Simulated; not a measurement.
Start of a relaxation of a free linear chain of Mg atoms:

```yaml
crystal:
  lattice:
    - [11.00000, 0.00000, 0.00000]
    - [0.00000, 11.00000, 0.00000]
    - [0.00000, 0.00000, 6.00000]
  atoms:
    - { symbol: Mg, position: [0.50000, 0.50000, 0.00000] }
    - { symbol: Mg, position: [0.50000, 0.50000, 0.50000] }
```

Level of theory: PBE (plane waves to 420 eV, PAW). Mesh 1×1×50. No spin polarisation, so a magnetic state wasn't tested. It repeats along c; a and b span vacuum. A hypothetical model. Fermi–Dirac width 0.02 eV. The period is free; symmetry keeps the atoms evenly spaced on a straight line, so zigzag or paired chains weren't tested.

Task: What does it relax into, and how much energy is released?

Result: The free energy falls by 0.012 eV a period.

```yaml
crystal:
  lattice:
    - [11.00000, 0.00000, 0.00000]
    - [0.00000, 11.00000, 0.00000]
    - [0.00000, 0.00000, 6.16285]
  atoms:
    - { symbol: Mg, position: [0.50000, 0.50000, 0.00000] }
    - { symbol: Mg, position: [0.50000, 0.50000, 0.50000] }
```
